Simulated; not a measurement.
For ZrO₂ (Pbca, No. 61, 24 atoms in the cell; start mp-1190186; a measured phase of this formula has another space group), LDA (PAW) gives:

| Item | Value |
|---|---|
| cohesive energy | 8.83 eV/atom |
| band gap | 3.76 eV |

Problem. What does PBEsol (PAW) give for the same quantities?

Solution. 
- cohesive energy: 8.03 eV/atom (shrinks by 0.80 eV/atom)
- band gap: 3.74 eV (is nearly the same)

Changes are worked out from the printed values.

Unless a cell is named, each level is at its own relaxed cell (LDA 10.89, PBEsol 11.14 Å³/atom). Cohesive energies are against spin-polarised free atoms. The Zr atom has two unpaired electrons under LDA, as in its measured ground state, but four under PBEsol, so the change in cohesive energy also holds this change of atomic state.

Levels without +SOC have no spin–orbit coupling; where heavier elements are present it shifts gaps, mostly down, and can invert bands. Density-functional gaps are differences of (generalised) Kohn–Sham levels.

Caveats: the relaxation could not lower the start's symmetry, so the cell can be a saddle point above a distorted one (LDA, PBEsol). The program's density-functional and Hartree–Fock values are scalar-relativistic unless marked +SOC, with PAW data made under PBE.

A start named mp-… is a Materials Project structure, which need not be a measured phase.
